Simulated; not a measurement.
A structure of (Te,Se) alloy cell Se3Te (trigonal selenium type start) off equilibrium:

```yaml
crystal:
  lattice:
    - [-4.37534, 0.00000, -5.14252]
    - [4.37534, 0.00000, -5.14252]
    - [0.00000, -7.57831, 0.00000]
  atoms:
    - { symbol: Se, position: [0.45498, 0.21168, 0.50000] }
    - { symbol: Se, position: [0.95498, 0.71168, 0.50000] }
    - { symbol: Te, position: [0.20498, 0.46168, 0.00000] }
    - { symbol: Te, position: [0.70498, 0.96168, 0.00000] }
    - { symbol: Se, position: [0.48084, 0.85249, 0.37165] }
    - { symbol: Se, position: [0.98084, 0.35249, 0.37165] }
    - { symbol: Se, position: [0.23084, 0.10249, 0.87165] }
    - { symbol: Se, position: [0.73084, 0.60249, 0.87165] }
    - { symbol: Te, position: [0.56417, 0.43583, 0.12835] }
    - { symbol: Se, position: [0.06418, 0.93583, 0.12835] }
    - { symbol: Se, position: [0.31418, 0.68583, 0.62835] }
    - { symbol: Se, position: [0.81418, 0.18583, 0.62835] }
```

These are PBE+D3(BJ) (plane waves to 420 eV, PAW) values and carry that method's errors. No spin–orbit coupling. Its k-point mesh 3×3×3, Fermi–Dirac width 0.01 eV.

Problem. What forces act on the atoms (eV/Å, in the order given), and what is the pressure?

Solution. 
```csv
atom,Fx,Fy,Fz
Se1,-1.073,-0.149,0.006
Se2,-1.187,0.129,-0.113
Te3,1.449,0.666,1.173
Te4,0.255,-0.038,-0.049
Se5,0.421,-0.908,-0.116
Se6,0.411,-1.074,-0.270
Se7,-0.143,-0.212,0.664
Se8,-0.020,0.579,0.071
Te9,-1.148,-1.267,-1.194
Se10,-0.006,0.292,-0.535
Se11,0.553,1.016,0.189
Se12,0.487,0.967,0.175
```

Pressure: -2.09 GPa.
